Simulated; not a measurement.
Results of HSE06 (plane waves, PAW) for BaFI (P4/nmm, No. 129).

Run with plane-wave cutoff 460 eV, 6×6×4 k mesh (along the axes of the cell as run), Fermi–Dirac smearing 0.01 eV, scalar-relativistic PAW data made under PBE.

Cell (relaxed with PBEsol):

```
CELL_PARAMETERS angstrom
      4.59664     0.00000     0.00000
      0.00000     4.59664     0.00000
      0.00000     0.00000     7.89470
ATOMIC_POSITIONS crystal
  Ba 0.00000 0.50000 0.82956
  Ba 0.50000 0.00000 0.17044
  I  0.50000 0.00000 0.64939
  I  0.00000 0.50000 0.35061
  F  0.50000 0.50000 0.00000
  F  0.00000 0.00000 0.00000
```

Problem. Predict the band gap.

Solution. 
* **band gap**: 4.87 eV (on the SCF k mesh)

Note: cell and atoms aren't relaxed at this level (largest force component 0.08 eV/Å, pressure 2.0 GPa).

Spin–orbit coupling is not included.

Static lattice: no zero-point or thermal effects.
